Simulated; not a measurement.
A structure of polar orthorhombic HfO2 with two Ga and one O vacancy, 48 sites off equilibrium:

```
CELL_PARAMETERS angstrom
     10.58774     0.00000     0.00000
      0.00000    10.13816     0.00000
      0.00000     0.00000     5.10122
ATOMIC_POSITIONS crystal
  Ga 0.26311 0.41004 0.30827
  Hf 0.26284 0.87372 0.25811
  Hf 0.76720 0.36554 0.27302
  Hf 0.76479 0.86377 0.28142
  Ga 0.47455 0.37780 0.79839
  Hf 0.48059 0.85897 0.78134
  Hf 0.97564 0.38321 0.76741
  Hf 0.98666 0.87822 0.75649
  Hf 0.23340 0.13438 0.71296
  Hf 0.23039 0.63641 0.76909
  Hf 0.72586 0.12156 0.79590
  Hf 0.72828 0.62829 0.78819
  Hf 0.02650 0.14294 0.22067
  Hf 0.01328 0.63972 0.26335
  Hf 0.52065 0.12589 0.31099
  Hf 0.51208 0.61852 0.28937
  O  0.41868 0.45258 0.13455
  O  0.42821 0.97858 0.10646
  O  0.92184 0.48055 0.10540
  O  0.92830 0.97921 0.09395
  O  0.31723 0.47171 0.63809
  O  0.32545 0.96894 0.59261
  O  0.81346 0.47537 0.60704
  O  0.82412 0.97663 0.60841
  O  0.07878 0.03156 0.55974
  O  0.06974 0.53380 0.60196
  O  0.57580 0.01160 0.62312
  O  0.56527 0.51683 0.62624
  O  0.18366 0.02838 0.06260
  O  0.17153 0.53245 0.10979
  O  0.67561 0.02317 0.13242
  O  0.67205 0.52406 0.12239
  O  0.18076 0.25363 0.39956
  O  0.13929 0.76997 0.50927
  O  0.66643 0.23817 0.49540
  O  0.63903 0.75453 0.52332
  O  0.10284 0.25397 0.91401
  O  0.10666 0.76945 0.00874
  O  0.58586 0.25479 0.01024
  O  0.60458 0.75900 0.02980
  O  0.35609 0.73443 0.02458
  O  0.85206 0.24217 0.98824
  O  0.85680 0.73832 0.01855
  O  0.40863 0.22585 0.60253
  O  0.38766 0.72872 0.52429
  O  0.92207 0.26036 0.46687
  O  0.89111 0.74079 0.51969
```

Computed with PBE (plane waves to 420 eV, PAW). No spin–orbit coupling. Its k-point mesh 2×2×4, Fermi–Dirac width 0.01 eV.

**Question.** What forces act on the atoms (eV/Å, in the order given), and what is the pressure?

**Answer.** 
```tsv
atom	Fx	Fy	Fz
Ga1	-0.133	0.074	0.198
Hf2	-0.129	-0.086	-0.007
Hf3	0.036	-0.052	-0.113
Hf4	0.095	-0.056	-0.097
Ga5	0.130	0.170	-0.169
Hf6	0.076	0.004	-0.210
Hf7	0.044	0.115	-0.176
Hf8	0.043	0.055	0.089
Hf9	-0.208	-0.176	0.059
Hf10	0.086	-0.039	-0.094
Hf11	0.143	-0.099	0.080
Hf12	0.077	-0.039	-0.038
Hf13	-0.345	-0.074	-0.044
Hf14	-0.127	-0.027	-0.098
Hf15	0.181	-0.025	0.275
Hf16	-0.038	0.021	-0.055
O17	-0.048	-0.258	-0.107
O18	-0.082	0.183	-0.074
O19	-0.075	-0.011	-0.003
O20	-0.081	-0.071	0.004
O21	-0.019	-0.102	-0.055
O22	0.112	-0.009	0.015
O23	-0.030	-0.042	-0.031
O24	0.035	-0.029	-0.109
O25	0.009	0.043	-0.047
O26	0.060	0.011	-0.051
O27	0.041	-0.008	-0.019
O28	0.016	-0.127	0.272
O29	0.100	0.097	-0.106
O30	0.060	-0.027	0.186
O31	-0.093	0.088	-0.029
O32	-0.083	-0.002	-0.055
O33	0.162	0.183	-0.225
O34	-0.028	0.020	0.040
O35	-0.162	0.019	0.114
O36	-0.113	0.004	0.110
O37	0.361	0.053	0.140
O38	0.056	0.019	0.034
O39	-0.153	0.132	-0.114
O40	-0.008	0.043	0.106
O41	0.037	-0.050	0.063
O42	0.060	0.019	0.065
O43	0.078	0.009	0.013
O44	-0.016	0.060	0.096
O45	-0.139	0.038	-0.007
O46	-0.009	-0.005	0.132
O47	0.019	-0.043	0.043
```

Pressure: 2.78 GPa.
